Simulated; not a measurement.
The starting structures come from a database of crystals and need not be the phases stable at ambient conditions.

## Evanescent states of K$_{2}$LiGaF$_{6}$ (Fm-3m, not sure to be the ambient phase, 10 atoms a cell, 13.3 Å³ an atom, -3 GPa at this level) along the normal of (001)

These are PBEsol (plane waves, PAW) values and carry that method's errors.

No gap correction and no spin-orbit coupling.

Energies count from the valence-band top; κ is the least over a 6×6 mesh across the current.

```tsv
E (eV)	κ (1/Å)	where
0.14	0.259	Γ
0.42	0.425	Γ
0.70	0.466	Γ
0.98	0.495	Γ
1.26	0.518	Γ
1.54	___	Γ
1.82	___	Γ
2.10	___	Γ
2.38	___	Γ
2.66	___	Γ
2.94	___	Γ
3.22	___	Γ
3.50	___	Γ
3.78	___	Γ
4.06	___	Γ
4.34	0.466	Γ
4.62	0.436	Γ
4.90	0.400	Γ
5.18	0.354	Γ
5.46	0.296	Γ
5.74	0.214	Γ
```

Task: What belongs in the gaps?

Result: 
- 1.54, κ (1/Å): 0.535
- 1.82, κ (1/Å): 0.546
- 2.10, κ (1/Å): 0.553
- 2.38, κ (1/Å): 0.556
- 2.66, κ (1/Å): 0.554
- 2.94, κ (1/Å): 0.549
- 3.22, κ (1/Å): 0.540
- 3.50, κ (1/Å): 0.528
- 3.78, κ (1/Å): 0.511
- 4.06, κ (1/Å): 0.491
